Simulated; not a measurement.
Input and output of a self-consistent single point for a single layer of MoS₂ with vacuum along c (P-6m2, 3 atoms in the cell) (unnamed code).

Method of the run: PBE0, default PAW files made with PBE (plane waves; the unnamed code).

```yaml
crystal:
  lattice:
    - [3.18413, 0.00000, 0.00000]
    - [-1.59207, 2.75754, 0.00000]
    - [0.00000, 0.00000, 17.33460]
  atoms:
    - { symbol: Mo, position: [0.00000, 0.00000, 0.00000] }
    - { symbol: S, position: [0.33333, 0.66667, 0.08949] }
    - { symbol: S, position: [0.33333, 0.66667, 0.91051] }
```

Reference input (self-consistent single point, DFT, PBE0, plane waves, default PAW files made with PBE): basis.ecutwfc = 420 eV; kpoints.mp_grid.grid = 6 6 1; hamiltonian.xc = pbe0; hamiltonian.pseudopotentials = {kind: paw} (the program's default PAW files); scf.occupations.method = fermi_dirac; scf.occupations.width = 0.02 eV. This run's input differs from it in these lines:

Unnamed-code input:
```diff
@@ -10,3 +10,3 @@
 basis:
-  ecutwfc: 420.0 eV
+  ecutwfc: 295.0 eV
 kpoints:
```

Output (repeated stretches shortened):

```
   [... inner SCF lines left out ...]
SCF 1 stopped early in 4 iterations: F = -6762.708899 eV  dr2 = 1.48e-4
Functional: x = 0.75 pbe(κ = 0.804, μ = 0.2195149727645171) + 0.25 exact, c = pbe(β = 0.06672455060314922)
Exchange kernel: α = 0.2500, full range, Wigner–Seitz truncation, v(0) = 10705.7694 eV·Å³, q-mesh 6×6×1, nearest image of the exchange supercell L = 17.33 Å, …
SCF 2 stopped early in 7 iterations: F = -6765.692046 eV  dr2 = 4.11e-6
hybrid outer 1: dexx = +1.332e-2 eV, tail = 2.78e-5 eV
Exchange kernel: α = 0.2500, full range, Wigner–Seitz truncation, v(0) = 10705.7694 eV·Å³, q-mesh 6×6×1, nearest image of the exchange supercell L = 17.33 Å, …
SCF 3 converged in 5 iterations: F = -6765.691950 eV  dr2 = 1.67e-9
hybrid outer 2: dexx = +2.377e-6 eV, tail = 1.78e-8 eV, Δε = 2.53e-3 eV (about 6.74e-5 eV left of the loop's levels), ΔF = 1.68e-3 eV/Å (tail 5.57e-4)
hybrid SCF converged: 2 outer / 12 inner (+4 warm-up), last move |dexx| = 2.38e-6 eV, tail = 1.78e-8 eV
Stability not checked (fock_operator)
Free energy (F): -6765.691951 eV
Frozen-core exchange: fock
Internal energy: -6765.691951 eV  (E = F + TS)
E sigma→0 (E₀):  -6765.691951 eV
Fermi energy:    0.351412 eV
--- Forces (eV/Å), atoms counted from 1 ---
  atom   1  Mo    -0.00000000     0.00000000     0.00000000
  atom   2  S      0.00000000    -0.00000000    -0.26157083
  atom   3  S      0.00000000    -0.00000000     0.26157083
--- Stress (GPa, compression-positive) ---
       -1.361462       0.000000       0.000000
        0.000000      -1.361462       0.000000
        0.000000       0.000000      -0.881059
  P = ⅓ Tr σ = -1.2013 GPa (-12.013 kbar)
  The stress holds the Pulay correction. Without it, at fixed plane waves, as pw.x and ABINIT print it: P = -2.2517 GPa
```

The run converged, with 16 iterations in all over 3 SCF loops. 

The starting cell comes from a database of computed structures (which also holds hypothetical and non-ambient phases and stackings), without a prior relaxation at this level. The stress and pressure are averaged over the whole cell, vacuum included, so they scale with the chosen cell height and are no bulk values. The unnamed code's pressure includes its estimate of the finite-basis (Pulay) stress. Without the estimate this run gives -2.25 GPa. The cutoff lies below the one recommended for these files.

These are the values that this program gave, and no reference.

Cost on one core of a shared machine: roughly 50 s.
